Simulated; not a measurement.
Consider As vacancy in NbAs (I4_1md), neutral cell. These are PBE, PAW (plane waves to 420 eV) values and carry that method's errors.

Cell of 48 host sites held at the relaxed PBE lattice; a 2×2×2 k-point mesh shifted by half a step; Fermi-Dirac width 0.10 eV, spin-restricted; finite-size errors left in. Energies are static. Forms of the defect that were not tried may lie lower.

Barriers: single points on a 3×4×3 k-point mesh shifted by half a step at the bands' geometries (they differ from the bands' own by up to 0.07 eV, and are uncertain by about as much).

The step: a nearby As atom hops onto the vacant site; the atom moves 3.32 Å along (0.00, 0.49, -0.24) of the unit cell; the moving atom starts with neighbours As at 3.39; 2 Nb at 2.61, 2 Nb at 2.64, 2 Nb at 2.65 Å and ends with As at 3.39; 2 Nb at 2.61, 3 Nb at 2.64, Nb at 2.68 Å.

Task: Estimate the migration barrier of this step that PBE, PAW returns for this input.

Result: 1.96 eV, the same both ways. At the saddle the moving atom has neighbours As at 2.68; 2 Nb at 2.51, 2 Nb at 2.69, 2 Nb at 2.78 Å. The saddle point's order was not checked, and it lies on a symmetry element of the cell, where a band can be held.
